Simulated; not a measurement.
# How far PBE and PBEsol part for InN, uniaxial stress, 8 GPa tension along z

Consider InN in the wurtzite structure (space group P6_3mc, No. 186; a = 3.5809 Å, c = 5.7882 Å). Axes: x lies along a and z along c of the hexagonal cell.

(Cell as relaxed with PBE.)

Levels (PAW, earlier PAW set): PBE (420 eV, scalar-relativistic without spin-orbit coupling); PBEsol (420 eV, no spin-orbit coupling).

Each level relaxes its own structure.

```
base                      PBE    PBEsol
-------------------  --------  --------
volume per atom      16.07 Å³  15.48 Å³
lattice parameter a   3.581 Å   3.537 Å
band gap                 zero      zero
```

The change: uniaxial stress, 8 GPa tension along z; all other stress components relax to zero.

| quantity | PBE | PBEsol |
|---|---|---|
| energy relative to the base (free energy F) | +18 meV/atom | +16 meV/atom |
| volume per atom | 16.45 Å³ | 15.80 Å³ |
| band gap | zero | zero |

PBE's energy relative to the base lies 1.7 meV/atom above PBEsol's; PBE's volume per atom lies 0.65 Å³ above PBEsol's (4.1 %); the two agree on the band gap. Neither level is exact; PBEsol is the comparison here, not a measurement.

The mesh was chosen for an insulator and is coarse for the gapless case. Load acts through the strain it causes; cell and atoms are relaxed under it. Stability under load was not tested beyond the relaxation. All final runs are without spin polarisation. A zero or small gap of InN can be the functional's error rather than a property of the material.
